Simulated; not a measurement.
```
CELL_PARAMETERS angstrom
      4.69647     0.00000     0.00000
      0.00000     6.62475     0.00000
      0.00000     0.00000    28.11468
ATOMIC_POSITIONS crystal
  Cd 0.00000 0.00153 0.00538
  Te 0.50000 0.23899 0.99807
  Cd 0.50000 0.47787 0.08212
  Te 0.00000 0.72836 0.08331
  Cd 0.00000 0.97787 0.16702
  Te 0.50000 0.22836 0.16584
  Cd 0.50000 0.50153 0.24376
  Te 0.00000 0.73899 0.25107
  Ag 0.00000 0.99122 0.32890
  I  0.50000 0.25257 0.33349
  Ag 0.50000 0.51159 0.41618
  I  0.00000 0.76045 0.41662
  Ag 0.00000 0.00985 0.49997
  I  0.50000 0.25947 0.49933
  Ag 0.50000 0.50927 0.58273
  I  0.00000 0.75883 0.58309
  Ag 0.00000 0.00927 0.66641
  I  0.50000 0.25883 0.66605
  Ag 0.50000 0.50985 0.74918
  I  0.00000 0.75947 0.74981
  Ag 0.00000 0.01159 0.83297
  I  0.50000 0.26045 0.83253
  Ag 0.50000 0.49122 0.92024
  I  0.00000 0.75257 0.91566
```

The numbers are results of PBE (plane waves to 420 eV, PAW), not measurements. Spin–orbit coupling is left out; with elements this heavy it can move edges by tenths of an eV. Its k-point mesh 5×4×1, Fermi–Dirac width 0.01 eV.

Q: This cell holds two materials in layers. Name them, and give its gap.

A: A (110) superlattice of 4 layers of CdTe and 8 of AgI (both in the zinc blende type), in-plane lattice that of InSb; the cell holds Cd4Te4Ag8I8 (AgI held in this type, which need not be the stable form); the substrate's cell, relaxed on its own mesh, departs from cubic by 0.3 %.
* **strain of bulk CdTe held on this lattice, in plane and along the normal**: +0.37 and +0.11 %, then -0.18 %
* **PBE gap of the superlattice over the mesh and listed points off it**: 0.97 eV
* **band offsets**: not given, since the middle of a layer isn't like its bulk (the averaged potential bends, or planes rumple or pair)
